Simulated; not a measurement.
Fluorite NiSi₂ was calculated with PBEsol (PAW).

Numerical settings: plane-wave cutoff 520 eV, 20×20×20 k mesh, Fermi–Dirac smearing of 0.072 eV (set automatically), no spin polarisation, scalar-relativistic PAW data made under PBE.

Computed at the level's own relaxed cell.

```
NiSi2
1.0
    0.00000     2.69518     2.69518
    2.69518     0.00000     2.69518
    2.69518     2.69518     0.00000
Si Ni
2 1
Direct
  0.25000   0.25000   0.25000
  0.75000   0.75000   0.75000
  0.00000   0.00000   0.00000
```

Give the elastic tensor (Voigt notation, GPa, ions relaxed, in the Cartesian axes of the cell as printed).


```
  196.5   140.6   140.6     0.0     0.0     0.0
  140.6   196.5   140.6     0.0     0.0     0.0
  140.6   140.6   196.5     0.0     0.0     0.0
    0.0     0.0     0.0    78.7     0.0     0.0
    0.0     0.0     0.0     0.0    78.7     0.0
    0.0     0.0     0.0     0.0     0.0    78.7
```

Static lattice: no zero-point or thermal effects.
